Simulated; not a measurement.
CaC6 (R-3m, No. 166) was calculated with LDA (plane waves, PAW).

Settings: plane-wave cutoff 520 eV, 16×16×16 k mesh, Fermi–Dirac smearing 0.05 eV, scalar-relativistic PAW data made under PBE.

Response to compression and expansion:

Shape and atoms are relaxed at each volume.

| V (Å³/atom) | P (GPa) | c (Å) | a (Å) |
|---|---|---|---|
| 9.567 | 5.94 | 12.675 | 4.278 |
| 9.766 | 2.76 | 12.868 | 4.290 |
| 9.965 | 0.00 | 13.068 | 4.300 |
| 10.165 | -2.35 | 13.274 | 4.309 |
| 10.364 | -4.37 | 13.484 | 4.317 |

Note: the relaxation could not lower the start's symmetry, so the cell can be a saddle point above a distorted one.
